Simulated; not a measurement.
Starting structure for F on the 1x1 (0001) surface of hcp Ru, one in a 2x2 cell, started at the site 'bridge Ru-Ru (span 2.7 Å)'.

```yaml
crystal:
  lattice:
    - [5.44280, 0.00000, 0.00000]
    - [-2.72140, 4.71360, 0.00000]
    - [0.00000, 0.00000, 25.50000]
  atoms:
    - { symbol: Ru, position: [0.33333, 0.16667, 0.37633] }
    - { symbol: Ru, position: [0.33333, 0.66667, 0.37633] }
    - { symbol: Ru, position: [0.83333, 0.16667, 0.37633] }
    - { symbol: Ru, position: [0.83333, 0.66667, 0.37633] }
    - { symbol: Ru, position: [0.16667, 0.33333, 0.45766] }
    - { symbol: Ru, position: [0.16667, 0.83333, 0.45766] }
    - { symbol: Ru, position: [0.66667, 0.33333, 0.45766] }
    - { symbol: Ru, position: [0.66667, 0.83333, 0.45766] }
    - { symbol: Ru, position: [0.33333, 0.16667, 0.54234] }
    - { symbol: Ru, position: [0.33333, 0.66667, 0.54234] }
    - { symbol: Ru, position: [0.83333, 0.16667, 0.54234] }
    - { symbol: Ru, position: [0.83333, 0.66667, 0.54234] }
    - { symbol: Ru, position: [0.16667, 0.33333, 0.62367] }
    - { symbol: Ru, position: [0.16667, 0.83333, 0.62367] }
    - { symbol: Ru, position: [0.66667, 0.33333, 0.62367] }
    - { symbol: Ru, position: [0.66667, 0.83333, 0.62367] }
    - { symbol: F, position: [0.16667, 0.08333, 0.68563] }
```

Level of theory: PBE (plane waves to 420 eV, PAW).

Slab: 17 atoms, 6.3 Å thick at the start under the adsorbate (thin: gaps and levels are the slab's own); k 6x6x1, smearing 0.1 eV, dipole-corrected; 8 atoms held, the rest relaxed; start symmetry kept, larger cells not searched; no spin, no spin-orbit, no U, no dispersion correction. Held atoms (counted from 1): 1, 2, 3, 4, 5, 6, 7, 8.

**Question.** Which atoms move most when this structure relaxes, how far, and what energy is gained?

**Answer.** the energy falls by 0.19 eV. At the end it is bonded to 3 Ru. In PBE it is, or lies within 0.03 eV of, the lowest of the starts that converged. Moves over a fifth of the largest (Å, atoms counted from 1):

```csv
atom,Δx,Δy,Δz
F17,-0.68,-0.39,0.10
```

Path of the relaxation:

```
step  E − E_final (eV)  largest force component (eV/Å)
----  ----------------  ------------------------------
1                0.189                           1.437
2                0.082                           0.430
3                0.058                           0.156
4                0.040                           0.110
6                0.005                           0.059
7                0.000                           0.051
8                0.000                           0.009
9                0.000                           0.010
```
